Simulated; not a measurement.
PbSe (rock salt), cut as (110) film, 2 layers, bare; geometry relaxed with PBE. The relaxation kept the symmetry of its start, so a lower minimum of less symmetry isn't excluded. The in-plane lattice is held at the bulk value. The smallest surface cell admits no reconstruction. With PBE the gap on the k-mesh of the run is 1.57 eV. k-points: Γ-centred 4×6×1 mesh; occupations: Fermi-Dirac, 0.020 eV; spin polarisation not allowed. Spin-orbit coupling is left out.

Q: What gap does HSE06 run with an electronic-structure code give on the same geometry and mesh?

A: 2.21 eV, wider by 0.64 eV.
